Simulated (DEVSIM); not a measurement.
Device: illuminated In0.49Ga0.51P p-on-n cell, one wavelength, at 300 K.

| layer (left to right) | material | thickness (μm) | Nd (cm⁻³) | Na (cm⁻³) | τn (s) | τp (s) | absorption coefficient (cm⁻¹) |
|---|---|---|---|---|---|---|---|
| 1 | In0.49Ga0.51P | 0.810 | - | 1.8e18 | 4.4e-10 | 5.8e-10 | 27000 |
| 2 | In0.49Ga0.51P | 3.40 | 7.9e15 | - | 3.4e-9 | 3.4e-9 | 27000 |

Left contact: ohmic, minority electron recombination velocity 90 cm/s. Right contact: ohmic, minority hole recombination velocity 2e6 cm/s. Voltage is applied to the left contact. Recombination: SRH at mid-gap, radiative, Auger. Light enters at the left, 4.9e17 photons cm⁻² s⁻¹, one pass, no reflection. Mobility is constant in doping. Where it depends on doping, it is μmin + (μ − μmin)/(1 + (N/Nref)^α).

The device is made up for the run: typed textbook-type constants, with dimensions and the other settings drawn at random. Values at 300 K; Nc and Nv go as T^1.5, mobilities as T to minus their exponent, the gap by Varshni's rule with the affinity fixed. The table also holds parameters that only a changed run uses.

| parameter | In0.49Ga0.51P |
|---|---|
| gap (eV) | 1.89 |
| affinity (eV) | 4 |
| permittivity | 11.8 |
| Nc (cm⁻³) | 9e17 |
| Nv (cm⁻³) | 1.3e19 |
| μn (cm²/Vs) | 1500 |
| μp (cm²/Vs) | 80 |
| μn,min | 400 |
| μp,min | 15 |
| Nref,n | 2e16 |
| Nref,p | 1.5e17 |
| αn | 0.7 |
| αp | 0.8 |
| T exponent of μn | 1.66 |
| T exponent of μp | 2 |
| B (cm³/s) | 1e-10 |
| Cn (cm⁶/s) | 3e-30 |
| Cp (cm⁶/s) | 3e-30 |
| Varshni α (eV/K) | 0.0005 |
| Varshni β (K) | 250 |

Model (solved in DEVSIM): 1D drift-diffusion, Boltzmann statistics, complete ionisation; no tunnelling, impact ionisation, image-force lowering or self-heating.

Base results: share of generated pairs collected at short circuit 0.861; fill factor 0.87; potential step across the device at zero bias (V) 1.716; largest power (mW/cm²) 81.5.

Task: What follows from this one change: minority lifetime in layer 1 4.4e-10 → 1.3e-10 s?

Result: share of generated pairs collected at short circuit 0.861 → 0.676; fill factor little changed (0.86); potential step across the device at zero bias little changed (1.716 V); largest power 81.5 → 63.3 mW/cm².

Task: What follows from this one change: thickness of layer 1 0.81 → 0.16 μm?

Result: share of generated pairs collected at short circuit 0.861 → 0.945; fill factor 0.87 → 0.82; potential step across the device at zero bias little changed (1.716 V); largest power 81.5 → 85.4 mW/cm².

Task: What follows from this one change: doping-dependent mobility in place of the constant one?

Result: share of generated pairs collected at short circuit 0.861 → 0.666; fill factor little changed (0.86); potential step across the device at zero bias little changed (1.716 V); largest power 81.5 → 62.3 mW/cm².
